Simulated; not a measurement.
System: Sc vacancy in ScPd (Pm-3m) (neutral cell). Calculation: PBE, PAW (plane waves to 420 eV).

Cell of 36 host sites held at the relaxed PBE lattice; a 2×2×3 k-point mesh shifted by half a step; Fermi-Dirac width 0.10 eV, spin-restricted; finite-size errors left in. No zero-point or tunnelling terms. Forms of the defect that were not tried may lie lower. The order of the sites in energy changes with the mesh.

Barriers: single points on a 3×3×4 k-point mesh shifted by half a step at the bands' geometries (they differ from the bands' own by up to 0.15 eV, and are uncertain by about as much).

Relaxed starting cell (atoms counted from 1):

```yaml
crystal:
  lattice:
    - [9.94512, 0.00000, 0.00000]
    - [0.00000, 9.94512, 0.00000]
    - [0.00000, 0.00000, 6.63008]
  atoms:
    - { symbol: Sc, position: [0.16541, 0.16651, 0.74884] }
    - { symbol: Sc, position: [0.16542, 0.47933, 0.25214] }
    - { symbol: Sc, position: [0.16539, 0.50327, 0.75191] }
    - { symbol: Sc, position: [0.16540, 0.85373, 0.25216] }
    - { symbol: Sc, position: [0.16539, 0.82978, 0.75189] }
    - { symbol: Sc, position: [0.47820, 0.16651, 0.25217] }
    - { symbol: Sc, position: [0.50214, 0.16652, 0.75193] }
    - { symbol: Sc, position: [0.49815, 0.49927, 0.25176] }
    - { symbol: Sc, position: [0.50210, 0.50323, 0.75240] }
    - { symbol: Sc, position: [0.49817, 0.83374, 0.25183] }
    - { symbol: Sc, position: [0.50212, 0.82978, 0.75237] }
    - { symbol: Sc, position: [0.85256, 0.16650, 0.25215] }
    - { symbol: Sc, position: [0.82864, 0.16653, 0.75188] }
    - { symbol: Sc, position: [0.83269, 0.49923, 0.25180] }
    - { symbol: Sc, position: [0.82873, 0.50319, 0.75236] }
    - { symbol: Sc, position: [0.83264, 0.83376, 0.25188] }
    - { symbol: Sc, position: [0.82869, 0.82981, 0.75234] }
    - { symbol: Pd, position: [0.98987, 0.99102, 0.98223] }
    - { symbol: Pd, position: [0.98877, 0.98992, 0.52143] }
    - { symbol: Pd, position: [0.98993, 0.34196, 0.98225] }
    - { symbol: Pd, position: [0.98883, 0.34311, 0.52139] }
    - { symbol: Pd, position: [0.00661, 0.66655, 0.01578] }
    - { symbol: Pd, position: [0.00632, 0.66652, 0.48836] }
    - { symbol: Pd, position: [0.34092, 0.99098, 0.98224] }
    - { symbol: Pd, position: [0.34206, 0.98989, 0.52144] }
    - { symbol: Pd, position: [0.34088, 0.34201, 0.98224] }
    - { symbol: Pd, position: [0.34202, 0.34316, 0.52142] }
    - { symbol: Pd, position: [0.32411, 0.66655, 0.01579] }
    - { symbol: Pd, position: [0.32450, 0.66653, 0.48838] }
    - { symbol: Pd, position: [0.66539, 0.00772, 0.01576] }
    - { symbol: Pd, position: [0.66537, 0.00746, 0.48840] }
    - { symbol: Pd, position: [0.66539, 0.32526, 0.01579] }
    - { symbol: Pd, position: [0.66538, 0.32565, 0.48838] }
    - { symbol: Pd, position: [0.66551, 0.66654, 0.00931] }
    - { symbol: Pd, position: [0.66539, 0.66638, 0.49478] }
```

End state 1 differs by these moves (Å; atoms that move under 0.08 Å are left out):

```tsv
atom	element	Δx	Δy	Δz
2	Sc	0.00	-2.90	0.00
4	Sc	0.00	-0.40	0.00
6	Sc	0.20	0.02	0.00
8	Sc	-0.20	0.02	0.00
12	Sc	-0.20	0.02	0.00
14	Sc	0.20	0.02	0.00
18	Pd	0.17	0.10	0.22
19	Pd	0.17	0.11	-0.22
20	Pd	0.00	-0.16	0.00
21	Pd	0.00	-0.19	0.00
22	Pd	-0.17	0.10	-0.22
23	Pd	-0.17	0.11	0.22
24	Pd	-0.17	0.10	0.22
25	Pd	-0.17	0.11	-0.22
26	Pd	0.00	-0.16	0.00
27	Pd	0.00	-0.19	0.00
28	Pd	0.17	0.10	-0.22
29	Pd	0.17	0.11	0.22
30	Pd	0.00	-0.07	-0.04
32	Pd	0.00	0.17	0.00
33	Pd	0.00	0.16	0.00
```

Problem. What is the computed forward and backward barriers to end state 1 (PBE, PAW)?

Solution. forward 0.61 eV, backward 0.61 eV; at the saddle point atom 2 has neighbours 4 Pd at 2.69 Å. The saddle point's order was not checked, and it lies on a symmetry element of the cell, where a band can be held.

End state 2 differs by these moves (Å; atoms that move under 0.08 Å are left out):

```csv
atom,element,Δx,Δy,Δz
1,Sc,0.03,-0.03,-0.45
4,Sc,0.04,0.11,0.06
6,Sc,-0.11,-0.04,0.06
11,Sc,-0.08,0.08,-0.05
18,Pd,0.19,0.15,-0.03
19,Pd,-0.04,-0.07,-0.03
20,Pd,0.15,-0.15,-0.08
21,Pd,-0.09,0.09,-0.04
22,Pd,0.11,0.04,0.04
24,Pd,-0.16,0.16,-0.02
25,Pd,-1.78,1.78,-1.70
26,Pd,-0.15,-0.19,-0.03
27,Pd,0.07,0.04,-0.03
32,Pd,-0.04,-0.11,0.04
34,Pd,-0.15,0.15,-0.02
```

Problem. Estimate the forward and backward barriers to end state 2 that PBE, PAW returns for this input.

Solution. forward 0.56 eV, backward 0.45 eV; at the saddle point atom 25 has neighbours 2 Pd at 2.84, Pd at 3.00, Pd at 3.50; 3 Sc at 2.78, 2 Sc at 3.51 Å. The saddle point's order was not checked, and it lies on a symmetry element of the cell, where a band can be held.
